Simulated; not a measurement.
Response to strain in MgO

Consider MgO in the rock salt structure (space group Fm-3m, No. 225; a = 4.2044 Å).

Strains are applied to the cell and any free atomic positions relax.

Method: r2SCAN (PAW, spin-orbit coupling left out).

Candidates:
(a) isotropic strain −1.00 %
(b) isotropic strain −2.00 %
(c) isotropic strain −1.50 %
(d) isotropic strain −3.00 %
(e) isotropic strain −2.50 %

Notes on the quantities. energy relative to the base: free energy F.

Order them by energy relative to the base, lowest first.

(a) isotropic strain −1.00 % (+4.5 meV/atom), (c) isotropic strain −1.50 % (+10 meV/atom), (b) isotropic strain −2.00 % (+19 meV/atom), (e) isotropic strain −2.50 % (+29 meV/atom), (d) isotropic strain −3.00 % (+43 meV/atom)

No phonon test of stability was made.
